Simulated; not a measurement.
The reference is BN in the zinc blende structure (space group F-43m, No. 216; a = 3.605 Å).

One thing is altered: the cell is scaled by 1.0088 in all directions; the atoms relax in the strained cell.

Levels (PAW, earlier PAW set): PBEsol (420 eV, spin-orbit coupling left out); r2SCAN (500 eV, no spin-orbit coupling); HSE06 (420 eV, without spin-orbit coupling); PBEsol+SOC (420 eV, noncollinear with spin-orbit coupling); HSE06+SOC (420 eV, spin-orbit coupling included).

One geometry, relaxed with PBEsol, under each level:

Notes on the quantities. hole mass: degenerate bands, along [100].

The valence-band top lists the three highest levels at Γ (Kramers pairs under SOC), from the VBM.

```json
[
 {"level": "PBEsol", "band gap": "4.27 eV", "lowest conduction level above the VBM at special points": "X 4.27 eV; K 6.70 eV; U 6.70 eV; Γ 8.68 eV", "valence-band top at Γ": "0.00, 0.00, 0.00 eV", "electron mass": "0.90 mₑ along k, 0.30 mₑ across (at X)", "hole mass": "0.50, 0.53, 0.53 mₑ (at Γ)", "pressure": "-9.65 GPa"},
 {"level": "r2SCAN", "band gap": "4.96 eV", "lowest conduction level above the VBM at special points": "X 4.96 eV; K 7.45 eV; U 7.45 eV; Γ 9.47 eV", "valence-band top at Γ": "–", "electron mass": "0.88 mₑ along k, 0.29 mₑ across (at X)", "hole mass": "0.45, 0.52, 0.52 mₑ (at Γ)", "pressure": "-8.68 GPa"},
 {"level": "HSE06", "band gap": "[?]", "lowest conduction level above the VBM at special points": "[?]", "valence-band top at Γ": "–", "electron mass": "–", "hole mass": "–", "pressure": "–"},
 {"level": "PBEsol+SOC", "band gap": "4.26 eV", "lowest conduction level above the VBM at special points": "X 4.26 eV; K 6.69 eV; U 6.69 eV; Γ 8.67 eV", "valence-band top at Γ": "0.00, 0.00, -0.02 eV", "electron mass": "0.90 mₑ along k, 0.30 mₑ across (at X)", "hole mass": "0.52 mₑ (at Γ)", "pressure": "-9.65 GPa"},
 {"level": "HSE06+SOC", "band gap": "[?]", "lowest conduction level above the VBM at special points": "[?]", "valence-band top at Γ": "[?]", "electron mass": "–", "hole mass": "–", "pressure": "–"}
]
```

### Question
Give the withheld HSE06 and HSE06+SOC results.

### Answer

- HSE06, band gap: 5.76 eV
- HSE06, lowest conduction level above the VBM at special points: X 5.76 eV; K 8.31 eV; U 8.31 eV; Γ 10.47 eV
- HSE06+SOC, band gap: 5.75 eV
- HSE06+SOC, lowest conduction level above the VBM at special points: X 5.75 eV; K 8.30 eV; U 8.30 eV; Γ 10.46 eV
- HSE06+SOC, valence-band top at Γ: 0.00, 0.00, -0.02 eV

Single points use the geometry relaxed with PBEsol. Their cutoffs differ, which shifts pressures a little. HSE06 gaps are upper bounds (no full band path). The spin-orbit shifts are approximate. Masses are band curvatures over ±0.01 Å⁻¹ around the edge. Along k means along the line from Γ to the band edge. No phonon test of stability was made.
